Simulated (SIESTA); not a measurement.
SIESTA run on SrF₂ (Fm-3m, 3 atoms in the cell): self-consistent single point.

Computed with GGA PBEsol, numerical atomic orbitals DZP, PseudoDojo PBEsol standard norm-conserving potentials (rewritten from UPF to PSML) (SIESTA).

```
CELL_PARAMETERS angstrom
      0.00000     2.84739     2.84739
      2.84739     0.00000     2.84739
      2.84739     2.84739     0.00000
ATOMIC_POSITIONS crystal
  Sr 0.00000 0.00000 0.00000
  F  0.75000 0.75000 0.75000
  F  0.25000 0.25000 0.25000
```

Reference input (self-consistent single point, DFT, GGA PBE, numerical atomic orbitals DZP, PseudoDojo PBE standard norm-conserving potentials (rewritten from UPF to PSML)): XC.functional = GGA; XC.authors = PBE; potentials = PseudoDojo PBE standard; PAO.BasisSize = DZP; PAO.EnergyShift = 0.01 Ry; MeshCutoff = 300 Ry; kgrid.MonkhorstPack = 8 8 8; OccupationFunction = FD; ElectronicTemperature = 10 K; MaxSCFIterations = 150; SCF.Mixer.Method = Pulay; SCF.Mixer.Weight = 0.25. This run's input differs from it in these lines:

```diff
@@ -1,2 +1,2 @@
-# files in the folder: Sr.psml F.psml (PseudoDojo PBE standard)
+# files in the folder: Sr.psml F.psml (PseudoDojo PBEsol standard)
 SystemName  SrF2
@@ -24,3 +24,3 @@
 XC.functional                GGA
-XC.authors                   PBE
+XC.authors                   PBEsol
 PAO.BasisSize                DZP
```

The program printed (abridged):

```
        iscf     Eharris(eV)        E_KS(eV)     FreeEng(eV)     dDmax    Ef(eV) dHmax(eV)
   scf:    1    -2269.727862    -2270.436314    -2270.436314  0.966611 -6.708961  5.191038
   scf:    2    -2271.709387    -2271.161934    -2271.161934  0.195964 -7.210103  2.144500
   scf:    3    -2271.366249    -2271.311944    -2271.311944  0.151843 -7.736970  0.440210
   scf:    4    -2271.320894    -2271.318050    -2271.318050  0.038368 -8.072213  0.148170
   scf:    5    -2271.131668    -2271.249545    -2271.249545  0.117853 -7.956541  1.417539
   scf:    6    -2271.347043    -2271.318631    -2271.318631  0.110049 -8.024746  0.015343
   scf:    7    -2271.318640    -2271.318638    -2271.318638  0.001369 -8.024003  0.001457
mix: Pulay -- inversion failed, > SVD [rank/size] 4 / 6
   scf:    8    -2271.318637    -2271.318638    -2271.318638  0.000369 -8.024703  0.003913
mix: Pulay -- inversion failed, > SVD [rank/size] 4 / 7
   scf:    9    -2271.318638    -2271.318638    -2271.318638  0.000092 -8.024781  0.002884
   scf:   10    -2271.318638    -2271.318638    -2271.318638  0.000258 -8.024954  0.000004
mix: Pulay -- inversion failed, > SVD [rank/size] 3 / 7
   scf:   11    -2271.318638    -2271.318638    -2271.318638  0.000000 -8.024953  0.000000
SCF Convergence by DM+H criterion
max |DM_out - DM_in|         :     0.0000003803
max |H_out - H_in|      (eV) :     0.0000000922
SCF cycle converged after 11 iterations

Using DM_out to compute the final energy and forces

siesta: E_KS(eV) =            -2271.3186

siesta: E_KS - E_eggbox =     -2271.3186

siesta: Atomic forces (eV/Ang):
     1   -0.000000   -0.000000   -0.000000
     2   -0.000032   -0.000032   -0.000032
     3    0.000032    0.000032    0.000032
   Tot    0.000000    0.000000    0.000000
   Max    0.000032
   Res    0.000026    sqrt( Sum f_i^2 / 3N )
   Max    0.000032    constrained

Stress tensor Voigt[x,y,z,yz,xz,xy] (kbar):      -31.36      -31.36      -31.36       -0.05       -0.05       -0.05
(Free)E + p*V (eV/cell)    -2270.4149
Target enthalpy (eV/cell)    -2271.3186

   [... lines left out ...]
siesta: FreeEng =     -2271.318638
siesta: Cell volume =         46.171071 Ang**3
siesta:          31.35889083         31.36203275  kBar
   [... lines left out ...]
              0.002   0.002   0.002   0.002   0.002
   3  7.558   1.891  -0.014   2.171   2.171   2.171  -0.281  -0.281  -0.281
              0.002   0.002   0.002   0.002   0.002

mulliken: Qtot =       24.000

Mulliken Atomic Populations:
Atom #   charge [q] valence [e]  Species
     1     1.115473    8.884527  Sr
     2    -0.557737    7.557737  F
     3    -0.557737    7.557737  F
 Total    -0.000000
```

The run converged in 11 iterations. Against the reference run the pressure goes from 7.11 to 3.14 GPa and the gap on the mesh goes from 6.715 to 6.544 eV.

The starting cell comes from a database of computed structures (which also holds hypothetical and non-ambient phases and stackings), without a prior relaxation at this level. Its lattice was rescaled by a random factor within 2.5 % of one. Values carry the incompleteness of an atom-centred basis. The basis of the alkali or alkaline-earth atoms may lack their empty d shell, which can raise the gap. With a pressure of about 3 GPa the cell is away from its equilibrium volume at this level.
